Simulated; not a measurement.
Band structure of MgGeN₂ (Pna2_1, 16 atoms in the cell).

```
MgGeN2
1.0
    5.40143     0.00000     0.00000
    0.00000     6.48931     0.00000
    0.00000     0.00000     5.08078
Mg Ge N
4 4 8
Direct
  0.58530   0.87704   0.99968
  0.41470   0.12296   0.49968
  0.91470   0.37704   0.49968
  0.08530   0.62296   0.99968
  0.07348   0.12582   0.00758
  0.92652   0.87418   0.50758
  0.42652   0.62582   0.50758
  0.57348   0.37418   0.00758
  0.60069   0.85614   0.40564
  0.39931   0.14386   0.90564
  0.89931   0.35614   0.90564
  0.10069   0.64386   0.40564
  0.55972   0.39326   0.36710
  0.44028   0.60674   0.86710
  0.94028   0.89326   0.86710
  0.05972   0.10674   0.36710
```

Computed with PBE, PAW files (plane waves).

Settings: basis.ecutwfc = 420 eV; kpoints.mp_grid.grid = 3 3 3; hamiltonian.xc = pbe; hamiltonian.pseudopotentials = {kind: paw} (the program's default PAW files); scf.occupations.method = gaussian; scf.occupations.width = 0.01 eV; kpoints.band_path.npoints = 16.

The starting cell comes from a database of computed structures (which also holds hypothetical and non-ambient phases and stackings), without a prior relaxation at this level. Its lattice was rescaled by a random factor within 2.5 % of one.

### Question
Predict the gap along the standard path and the places of the band edges.

### Answer
The gap along the path is 3.26 eV, direct at Γ to within 0.01 eV.

Levels in eV from the top of the valence band on the path, bands 65 to 72:
```csv
point,65,66,67,68,69,70,71,72
Γ,-0.55,-0.24,-0.10,0.00,3.26,5.43,5.58,5.85
X,-0.43,-0.43,-0.38,-0.38,5.15,5.15,5.18,5.18
S,-0.54,-0.54,-0.54,-0.54,5.01,5.01,5.01,5.01
Y,-0.33,-0.33,-0.30,-0.30,5.04,5.04,5.38,5.38
Z,-0.63,-0.63,-0.32,-0.32,5.05,5.05,5.46,5.46
U,-0.69,-0.69,-0.20,-0.20,5.84,5.84,6.04,6.04
R,-0.48,-0.48,-0.46,-0.46,5.59,5.59,5.99,5.99
T,-0.52,-0.52,-0.48,-0.48,5.95,5.95,6.07,6.07
```

Keys are those of the program.
